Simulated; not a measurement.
wurtzite ZnO, (0001) cell, strained to GaN -2.0% (held in plane at the lattice of GaN strained by -2 %): strain -3.83 and -3.83 % in plane, +3.42 % along the normal after relaxing.

```yaml
crystal:
  lattice:
    - [3.15378, 0.00000, 0.00000]
    - [-1.57689, 2.73125, 0.00000]
    - [0.00000, 0.00000, 5.47511]
  atoms:
    - { symbol: Zn, position: [0.33333, 0.66667, 0.00745] }
    - { symbol: O, position: [0.33333, 0.66667, 0.36855] }
    - { symbol: Zn, position: [0.66667, 0.33333, 0.50745] }
    - { symbol: O, position: [0.66667, 0.33333, 0.86855] }
```

Levels used, each named beside its values: PBE (plane waves to 420 eV, PAW); r2SCAN (plane waves to 500 eV, PAW); PBE with spin-orbit coupling (plane waves to 420 eV, PAW); HSE06 (plane waves to 420 eV, PAW); HSE06 with spin-orbit coupling (plane waves to 420 eV, PAW). Geometries and values that name no level are of the first. Values not marked SOC have no spin–orbit coupling; PBE gaps are too small against experiment. Its k-point mesh 12×12×6, Fermi–Dirac width 0.01 eV. HSE06 ran on meshes of its own (9×9×4, 6×6×3); its edges and gaps are taken over the mesh and over extra points off it, mostly where PBE has its edges.

All levels ran on one geometry.

| level | mesh | gap (eV) | valence edge over the mean potential (eV) | conduction edge (eV) |
|---|---|---|---|---|
| PBE | 12×12×6 | 0.67 | 3.60 | 4.27 |
| r2SCAN | 12×12×6 | 1.11 | 3.22 | 4.33 |
| HSE06 | 9×9×4 | ? | ? | ? |
| PBE+SOC | 12×12×6 | 0.66 | 3.61 | 4.27 |
| HSE06+SOC | 6×6×3 | ? | ? | ? |

Fill in the missing entries.


- HSE06, gap (eV): 2.37
- HSE06, valence edge over the mean potential (eV): 2.32
- HSE06, conduction edge (eV): 4.69
- HSE06+SOC, gap (eV): 2.37
- HSE06+SOC, valence edge over the mean potential (eV): 2.32
- HSE06+SOC, conduction edge (eV): 4.69
